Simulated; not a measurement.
```
CELL_PARAMETERS angstrom
      2.38836     1.37892     4.37174
     -2.38836     1.37892     4.37174
      0.00000    -2.75784     4.37174
ATOMIC_POSITIONS crystal
  Mn 0.15274 0.15274 0.15274
  Mn 0.84726 0.84726 0.84726
  Ni 0.35298 0.35298 0.35298
  Ni 0.64702 0.64702 0.64702
  O  0.23474 0.94523 0.56028
  O  0.76526 0.05477 0.43972
  O  0.56028 0.23474 0.94523
  O  0.43972 0.76526 0.05477
  O  0.94523 0.56028 0.23474
  O  0.05477 0.43972 0.76526
```

Spin-polarised, with starting moments of sign Mn+ Mn+ Ni− Ni− O0 O0 O0 O0 O0 O0.

The values are results of PBEsol (plane waves to 420 eV, PAW, scalar-relativistic without spin-orbit coupling), not measurements. Γ-centred 8×8×8 mesh, Fermi–Dirac width 0.05 eV.

**Question.** What is the computed band gap?

**Answer.** 0.79 eV.

**Question.** Estimate the largest site moment.

**Answer.** 2.06 μB.

**Question.** Estimate the smallest direct gap.

**Answer.** 0.85 eV.

Load acts through the strain it causes; cell and atoms are relaxed under it. Whether these cells are dynamically stable was not tested. No other phases were tried under pressure. No Hubbard U is applied and the magnetic state is the run's own (MnNiO3 ferrimagnetic); small cells can't hold the antiferromagnetic order that many such compounds have, so gaps and moments can be off. A gap here joins edges of opposite spin (a spin-flip gap). The cell was made from MnNiO₃ (space group R-3, No. 148; ferrimagnetic) by this change: pressure 10 GPa.

The program is a quantum-chemistry and plane-wave code.
